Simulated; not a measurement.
Model glasses of amorphous Al2O3, 72 to 75 atoms (Al28O42 before any change). Each row is one cell at a composition chosen by hand, melted whole on the CHGNet potential with the anions pushed apart under 1.9 Å, quenched within some picoseconds, far faster than a real film, and relaxed with PBE, scalar-relativistic without spin-orbit coupling (plane waves to 420 eV, PAW). Each is the lower in DFT energy of 2 quenches. Cycles of charging and discharging were tried on the cells ahead of these points, and a cell that came back lower was taken. The column on the box says what of it was relaxed with the atoms; held means as the quench left it. Cells that kept moments or hold spare charge are left out, and those that charging annealed. So are cells far out in the fitted variable, so that no row sets the line alone.

From the neutral cell one electron is taken away, or one added, and the atoms relax (PBE, the zone centre alone, moment held at 1 μB, uniform background; no image-charge correction, which leaves W too low where the charge is localised). W = E(+1) + E(−1) − 2 E(0) is the cost of moving an electron from one such cell to another; the spacing parts the highest filled and lowest empty level of the neutral cell, which ran without spin polarisation.

Formal charges balance in every cell (each cation at its usual highest valence, Cu and Ag at +1, Sb at +3, H at +1, O at −2, N at −3, F and Cl at −1). R− and R+ are the energies that the atoms' relaxation gave back after the electron was added or removed.

| cell | change | box | spacing (eV) | R− (eV) | R+ (eV) | spacing − R− − R+ (eV) | W (eV) |
|---|---|---|---|---|---|---|---|
| Al28O43Na2 | +2 Na, +1 O | shape | 3.30 | 0.02 | 0.70 | 2.58 | 3.02 |
| Al28O45Sb2 | +3 O, +2 Sb | shape | 3.58 | 0.59 | 0.22 | 2.77 | 2.90 |
| Al28O45Ga2 | +2 Ga, +3 O | volume and shape | 3.17 | 0.02 | 0.23 | 2.92 | 3.03 |
| Al28O45Y2 | +3 O, +2 Y | shape | 3.55 | 0.03 | 0.28 | 3.24 | withheld |
| Al28O44Hf | +1 Hf, +2 O | shape | 3.61 | 0.14 | 0.13 | 3.34 | 3.47 |
| Al28O43Li2 | +2 Li, +1 O | volume and shape | 3.62 | 0.02 | 0.13 | 3.47 | 3.56 |
| Al28O43Sr | +1 O, +1 Sr | shape | 3.68 | 0.05 | 0.07 | 3.56 | 3.64 |

Question: Fit a straight line of the last column on the one before it through the 6 full rows, and predict the withheld value for Al28O45Y2.

Answer: Means: x = 3.107, y = 3.270. Slope = Σ(Δx Δy) / Σ(Δx²) = 0.6208 / 0.8175 = 0.759; intercept = 3.270 − (0.759) × 3.107 = 0.912 eV; r.m.s. residual 0.088 eV. Prediction: 0.912 + (0.759) × 3.24 = 3.37 eV. The run gave 3.39 eV, a miss of 0.02 eV, within the residual.

Question: What would a slope of 1 with no intercept mean?

Answer: That adding and removing an electron at fixed atoms costs just the level spacing, as it does for levels spread over a large cell, so that W follows by bookkeeping. The fit has 0.759 and 0.912 eV; a departure holds the carrier's repulsion on its site, which raises W, and the uncorrected background, which lowers it.
